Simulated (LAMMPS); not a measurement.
LAMMPS 22 Jul 2025, classical MD, ReaxFF (ffield.reax.ZnOH): ZnO, 13824 atoms.

```text
units real
atom_style charge
read_data unit.data
replicate 12 12 12
pair_style reaxff NULL
pair_coeff * * ffield.reax.ZnOH Zn O
fix q all qeq/reaxff 1 0.0 10.0 1e-06 reaxff
velocity all create 1600 4928 dist gaussian loop geom
fix 1 all nve
fix 2 all langevin 800 800 10 9876 zero yes
timestep 0.25
thermo 100
run 300
reset_timestep 0
write_restart start.rst
```

```text
read_restart start.rst
pair_style reaxff NULL
pair_coeff * * ffield.reax.ZnOH Zn O
fix q all qeq/reaxff 1 0.0 10.0 1e-06 reaxff
neighbor 2.0 bin
neigh_modify every 1 delay 0 check no
fix 1 all nve
timestep 0.25
thermo_style custom step temp pe etotal press
thermo_modify format float %.10g
thermo 100
group probe id 1:48
dump probe probe custom 1000000 forces.txt id fx fy fz
dump_modify probe sort id format float %.8g
run 150
```

```bash
# ahead of the timed run: OMP_NUM_THREADS=1 mpirun -np 48 lmp -in in.warm -log none -nocite
OMP_NUM_THREADS=1 mpirun -np 32 lmp -in in.lmp -log log.lammps -nocite
```

Machine: one whole node, Arm Neoverse V2, 96 cores on 1 socket, no SMT, 1 L3 cache group.

On 32 ranks this takes 12 s. Times are wall-clock medians of two to five runs, from launch to exit, with nothing else on the machine. Processes are pinned to neighbouring cores unless said otherwise. The times hold for this build (PyPI wheel: MPICH, OPENMP and OPT packages). Scratch files lie in a memory file system. A preparatory run goes ahead and isn't timed.

### Question
Speed this job up; the result has to stay within 1.0 meV/atom in energy, 10 meV/Å in forces on 48 atoms, 0.20 meV an atom in drift of the total energy. Keep to 32 cores.

### Answer
One answer among several that fit: going from neigh_modify = every 1 delay 0 check no to neigh_modify = every 1 delay 0 check yes, one of the fastest among the values tried that keep the result.

```diff
-neigh_modify every 1 delay 0 check no
+neigh_modify every 1 delay 0 check yes
```

Time: 12 s to 8.7 s (1.4× as fast). List entries an atom go from 492 to 492, Neigh from 3.7 to 0 s and Pair from 6.3 to 6.2 s. Neighbour list builds go from 150 to 0. These two results differ by: energy equal as printed, forces on 48 atoms equal as printed, drift of the total energy under 0.001 meV an atom. Others tried: neigh_modify = every 1 delay 10 check yes (8.7 s); neigh_modify = every 10 delay 0 check yes (8.7 s). 7 planned settings were not run, for want of time.
